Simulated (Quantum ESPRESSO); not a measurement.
**Input and output of a self-consistent single point for Mg2Au (Pnma, 12 atoms in the cell) (Quantum ESPRESSO)**

Method: PBEsol, GBRV 1.5 ultrasoft (PBESOL) pseudopotentials (plane waves; Quantum ESPRESSO).

Input as run:

```fortran
&CONTROL
  calculation = 'scf',
  prefix = 'Mg2Au',
  outdir = './out',
  pseudo_dir = './',
  tprnfor = .true.,
  tstress = .true.,
/
&SYSTEM
  ibrav = 0,
  nat = 12,
  ntyp = 2,
  ecutwfc = 40,
  ecutrho = 320,
  occupations = 'smearing',
  smearing = 'cold',
  degauss = 0.0073499,
/
&ELECTRONS
  conv_thr = 1.0d-10,
/
ATOMIC_SPECIES
Mg    24.3050  mg_pbesol_v1.4.uspp.F.UPF
Au   196.9666  au_pbesol_v1.uspp.F.UPF
CELL_PARAMETERS {angstrom}
   6.198230000     0.000000000     0.000000000
   0.000000000     4.337620000     0.000000000
   0.000000000     0.000000000     8.499670000
ATOMIC_POSITIONS {angstrom}
Mg    2.843995853    1.084405000    1.652505841
Mg    3.354234147    3.253215000    6.847164159
Mg    0.255119147    3.253215000    5.902340841
Mg    5.943110853    1.084405000    2.597329159
Mg    4.125727835    3.253215000    3.739684807
Mg    2.072502165    1.084405000    4.759985193
Mg    5.171617165    1.084405000    7.989519807
Mg    1.026612835    3.253215000    0.510150193
Au    1.663728897    1.084405000    7.461435309
Au    4.534501103    3.253215000    1.038234690
Au    1.435386103    3.253215000    3.211600310
Au    4.762843897    1.084405000    5.288069691
K_POINTS {automatic}
5 6 3  1 1 1
```

Output, abridged:

```
     Message from routine setup:
     using ibrav=0 with symmetry is DISCOURAGED, use correct ibrav instead
     G-vector sticks info
     --------------------
     sticks:   dense  smooth     PW     G-vecs:    dense   smooth      PW
     Sum        2453    1219    349               149167    52779    8171

     bravais-lattice index     =            0
     lattice parameter (alat)  =      11.7130  a.u.
     unit-cell volume          =    1542.1189 (a.u.)^3
     number of atoms/cell      =           12
     number of atomic types    =            2
     number of electrons       =       124.00
     number of Kohn-Sham states=           74
     kinetic-energy cutoff     =      40.0000  Ry
     charge density cutoff     =     320.0000  Ry
     scf convergence threshold =      1.0E-10
     mixing beta               =       0.7000
     number of iterations used =            8  plain     mixing
     Exchange-correlation= SLA  PW   PSX  PSC
                           (   1   4  10   8   0   0   0)

     crystal axes: (cart. coord. in units of alat)
               a(1) = (   1.000000   0.000000   0.000000 )
               a(2) = (   0.000000   0.699816   0.000000 )
               a(3) = (   0.000000   0.000000   1.371306 )

     reciprocal axes: (cart. coord. in units 2 pi/alat)
               b(1) = (  1.000000  0.000000  0.000000 )
               b(2) = (  0.000000  1.428947  0.000000 )
               b(3) = (  0.000000  0.000000  0.729232 )

     ./mg_pbesol_v1.4.uspp.F.UPF
     Pseudo is Ultrasoft, Zval = 10.0
     Using radial grid of  821 points,  7 beta functions with:
     Q(r) pseudized with  8 coefficients,  rinner =    1.200   1.200   1.200
                                                       1.200   1.200

     ./au_pbesol_v1.uspp.F.UPF
     Pseudo is Ultrasoft + core correction, Zval = 11.0
     Using radial grid of  985 points,  7 beta functions with:
     Q(r) pseudized with  6 coefficients,  rinner =    1.900   1.900   1.900
                                                       1.900   1.900   1.900
                                                       1.900

     atomic species   valence    mass     pseudopotential
     Mg               10.00    24.30500     Mg( 1.00)
     Au               11.00   196.96660     Au( 1.00)

      8 Sym. Ops., with inversion, found ( 6 have fractional translation)

   Cartesian axes

     site n.     atom                  positions (alat units)
         1        Mg     tau(   1) = (   0.4588400   0.1749540   0.2666093  )
         2        Mg     tau(   2) = (   0.5411600   0.5248619   1.1046967  )
         3        Mg     tau(   3) = (   0.0411600   0.5248619   0.9522623  )
         4        Mg     tau(   4) = (   0.9588400   0.1749540   0.4190437  )
         5        Mg     tau(   5) = (   0.6656300   0.5248619   0.6033472  )
         6        Mg     tau(   6) = (   0.3343700   0.1749540   0.7679588  )
         7        Mg     tau(   7) = (   0.8343700   0.1749540   1.2890002  )
         8        Mg     tau(   8) = (   0.1656300   0.5248619   0.0823058  )
         9        Au     tau(   9) = (   0.2684200   0.1749540   1.2038010  )
        10        Au     tau(  10) = (   0.7315800   0.5248619   0.1675050  )
        11        Au     tau(  11) = (   0.2315800   0.5248619   0.5181480  )
        12        Au     tau(  12) = (   0.7684200   0.1749540   0.8531580  )

     number of k points=    18  Marzari-Vanderbilt smearing, width (Ry)=  0.0073
                       cart. coord. in units 2pi/alat
        k(    1) = (   0.1000000   0.1190789   0.1215386), wk =   0.1777778
        k(    2) = (   0.1000000   0.1190789  -0.3646159), wk =   0.0888889
        k(    3) = (   0.1000000   0.3572368   0.1215386), wk =   0.1777778
   [... 15 lines left out ...]

     Dense  grid:   149167 G-vectors     FFT dimensions: (  72,  48,  96)

     Smooth grid:    52779 G-vectors     FFT dimensions: (  48,  36,  72)

     Initial potential from superposition of free atoms

     starting charge     121.5977, renormalised to     124.0000

     Self-consistent Calculation

     iteration #  1     ecut=    40.00 Ry     beta= 0.70
     Davidson diagonalization with overlap
     ethr =  1.00E-02,  avg # of iterations =  5.4

     total energy              =   -1459.30998290 Ry
     estimated scf accuracy    <       2.27978910 Ry

     iteration #  2     ecut=    40.00 Ry     beta= 0.70
     Davidson diagonalization with overlap
     ethr =  1.84E-03,  avg # of iterations =  3.0

     total energy              =   -1459.78625197 Ry
     estimated scf accuracy    <       2.77985405 Ry

     iteration #  3     ecut=    40.00 Ry     beta= 0.70
     Davidson diagonalization with overlap
     ethr =  1.84E-03,  avg # of iterations =  2.0

     total energy              =   -1460.35974523 Ry
     estimated scf accuracy    <       0.00982213 Ry

   [... 8 blocks of this kind left out ...]

     iteration # 12     ecut=    40.00 Ry     beta= 0.70
     Davidson diagonalization with overlap
     ethr =  1.11E-13,  avg # of iterations =  5.9

     total energy              =   -1460.36640325 Ry
     estimated scf accuracy    <          2.3E-10 Ry

     iteration # 13     ecut=    40.00 Ry     beta= 0.70
     Davidson diagonalization with overlap
     ethr =  1.11E-13,  avg # of iterations =  2.7

     End of self-consistent calculation

          k = 0.1000 0.1191 0.1215 (  6591 PWs)   bands (ev):

   -66.4396 -66.4396 -66.4388 -66.4388 -66.2337 -66.2337 -66.2325 -66.2325
   -33.4177 -33.4176 -33.4127 -33.4122 -33.4008 -33.4002 -33.3945 -33.3942
   -33.3932 -33.3930 -33.3930 -33.3927 -33.2166 -33.2163 -33.2076 -33.2076
   -33.2036 -33.2033 -33.1958 -33.1957 -33.1911 -33.1907 -33.1892 -33.1891
     0.9707   2.3342   3.1668   3.2380   3.7398   3.7964   3.9158   3.9438
     3.9569   4.0282   4.0458   4.0719   4.1395   4.1542   4.2177   4.2433
     4.3386   4.3846   4.3939   4.4877   4.5837   4.6526   4.7302   5.2086
     6.5248   6.6975   7.6249   8.4005   8.7934   9.0492   9.8631  10.1708
    11.4682  11.6361  11.8821  12.2945  12.4219  13.4004  13.4675  13.8513
    13.8977  14.7220

          k = 0.1000 0.1191-0.3646 (  6608 PWs)   bands (ev):

   -66.4396 -66.4396 -66.4388 -66.4388 -66.2337 -66.2337 -66.2325 -66.2325
   -33.4177 -33.4177 -33.4124 -33.4124 -33.4005 -33.4005 -33.3944 -33.3944
   -33.3931 -33.3931 -33.3928 -33.3928 -33.2165 -33.2165 -33.2076 -33.2076
   -33.2035 -33.2035 -33.1958 -33.1958 -33.1909 -33.1909 -33.1892 -33.1892
     1.4522   1.4522   3.4454   3.4454   3.6847   3.6847   3.8780   3.8780
     3.9911   3.9911   4.0621   4.0621   4.1574   4.1574   4.2416   4.2416
     4.3049   4.3049   4.4508   4.4508   4.5627   4.5627   5.3393   5.3393
     6.6455   6.6455   7.7102   7.7102   8.9451   8.9451   9.7774   9.7774
    11.5739  11.5739  12.0295  12.0295  13.0615  13.0615  13.7546  13.7546
    14.1845  14.1845

   [... 16 blocks of this kind left out ...]

     the Fermi energy is     9.1049 ev

!    total energy              =   -1460.36640325 Ry
     estimated scf accuracy    <          1.1E-12 Ry
     smearing contrib. (-TS)   =       0.00008027 Ry
     internal energy E=F+TS    =   -1460.36648352 Ry

     The total energy is F=E-TS. E is the sum of the following terms:
     one-electron contribution =    -773.69792445 Ry
     hartree contribution      =     423.32422036 Ry
     xc contribution           =    -380.81296742 Ry
     ewald contribution        =    -729.17981200 Ry

     convergence has been achieved in  13 iterations

     Forces acting on atoms (cartesian axes, Ry/au):

     atom    1 type  1   force =    -0.00011938    0.00000000   -0.00016403
     atom    2 type  1   force =     0.00011938   -0.00000000    0.00016403
     atom    3 type  1   force =     0.00011938   -0.00000000   -0.00016403
     atom    4 type  1   force =    -0.00011938    0.00000000    0.00016403
     atom    5 type  1   force =     0.00036514    0.00000000    0.00052002
     atom    6 type  1   force =    -0.00036514    0.00000000   -0.00052002
     atom    7 type  1   force =    -0.00036514    0.00000000    0.00052002
     atom    8 type  1   force =     0.00036514   -0.00000000   -0.00052002
     atom    9 type  2   force =     0.00125496    0.00000000   -0.00068708
     atom   10 type  2   force =    -0.00125496   -0.00000000    0.00068708
     atom   11 type  2   force =    -0.00125496    0.00000000   -0.00068708
     atom   12 type  2   force =     0.00125496    0.00000000    0.00068708

     Total force =     0.003157     Total SCF correction =     0.000005

          total   stress  (Ry/bohr**3)                   (kbar)     P=       -3.04
  -0.00008735   0.00000000   0.00000000          -12.85        0.00        0.00
   0.00000000   0.00010333   0.00000000            0.00       15.20        0.00
   0.00000000   0.00000000  -0.00007791            0.00        0.00      -11.46

   JOB DONE.
```

The run converged in 13 iterations.

The starting cell comes from a database of computed structures (which also holds hypothetical and non-ambient phases and stackings), without a prior relaxation at this level.

Cost on one core of a shared machine: roughly 7 min.
